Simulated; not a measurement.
A structure of ZrS2 on ZrSe2 (ZrSe2 octahedral (1T); ZrS2 octahedral (1T); layers strained to one cell) off equilibrium:

```yaml
crystal:
  lattice:
    - [3.75505, 0.00000, 0.00000]
    - [-1.87752, 3.25197, 0.00000]
    - [0.00000, 0.00000, 27.16000]
  atoms:
    - { symbol: Se, position: [0.66667, 0.33333, 0.33137] }
    - { symbol: Zr, position: [0.00000, 0.00000, 0.38954] }
    - { symbol: Se, position: [0.33333, 0.66667, 0.44772] }
    - { symbol: S, position: [0.66667, 0.33333, 0.56186] }
    - { symbol: Zr, position: [0.33333, 0.66667, 0.61524] }
    - { symbol: S, position: [0.00000, 0.00000, 0.66863] }
```

Level of theory: PBE+D3(BJ) (plane waves to 420 eV, PAW). Scalar-relativistic, without spin–orbit coupling. Its k-point mesh 9×9×1, Fermi–Dirac width 0.01 eV. A dipole correction is on.

Q: What forces act on the atoms (eV/Å, in the order given)?

A: 
```json
[
 {"atom": "Se1", "Fx": "0.000", "Fy": "0.000", "Fz": "-0.134"},
 {"atom": "Zr2", "Fx": "0.000", "Fy": "0.000", "Fz": "0.051"},
 {"atom": "Se3", "Fx": "0.000", "Fy": "0.000", "Fz": "0.151"},
 {"atom": "S4", "Fx": "0.000", "Fy": "0.000", "Fz": "0.406"},
 {"atom": "Zr5", "Fx": "0.000", "Fy": "0.000", "Fz": "-0.033"},
 {"atom": "S6", "Fx": "0.000", "Fy": "0.000", "Fz": "-0.441"}
]
```
